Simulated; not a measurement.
Start of a relaxation of CaF2-ML on SnS2 (SnS2 octahedral (1T); with S of the lower layer towards F of the upper; CaF2-ML a predicted or substrate-bound sheet, here free; layers strained to one cell):

```yaml
crystal:
  lattice:
    - [3.66429, 0.00000, 0.00000]
    - [-1.83214, 3.17337, 0.00000]
    - [0.00000, 0.00000, 25.96000]
  atoms:
    - { symbol: S, position: [0.66667, 0.33333, 0.34669] }
    - { symbol: Sn, position: [0.00000, 0.00000, 0.40370] }
    - { symbol: S, position: [0.33333, 0.66667, 0.46071] }
    - { symbol: F, position: [0.33333, 0.66667, 0.58012] }
    - { symbol: Ca, position: [0.00000, 0.00000, 0.61672] }
    - { symbol: F, position: [0.66667, 0.33333, 0.65331] }
```

The numbers are results of PBE (plane waves to 420 eV, PAW), not measurements. Spin–orbit coupling is left out. Its k-point mesh 9×9×1, Fermi–Dirac width 0.01 eV. A dipole correction is on.

Without a dispersion term the force test is met over a range of spacings. Held fixed: the whole cell; free forces relaxed under 0.012 eV/Å.

**Question.** What does it relax into, and how much energy is released?

**Answer.** The energy falls by 0.054 eV, and the end has space group P3m1, which the start had and the run cannot lower; the largest move of an atom within the cell is 0.526 Å (F4).

```yaml
crystal:
  lattice:
    - [3.66429, 0.00000, 0.00000]
    - [-1.83214, 3.17337, 0.00000]
    - [0.00000, 0.00000, 25.96000]
  atoms:
    - { symbol: S, position: [0.66667, 0.33333, 0.32680] }
    - { symbol: Sn, position: [0.00000, 0.00000, 0.38423] }
    - { symbol: S, position: [0.33333, 0.66667, 0.44169] }
    - { symbol: F, position: [0.33333, 0.66667, 0.60037] }
    - { symbol: Ca, position: [0.00000, 0.00000, 0.63618] }
    - { symbol: F, position: [0.66667, 0.33333, 0.67198] }
```
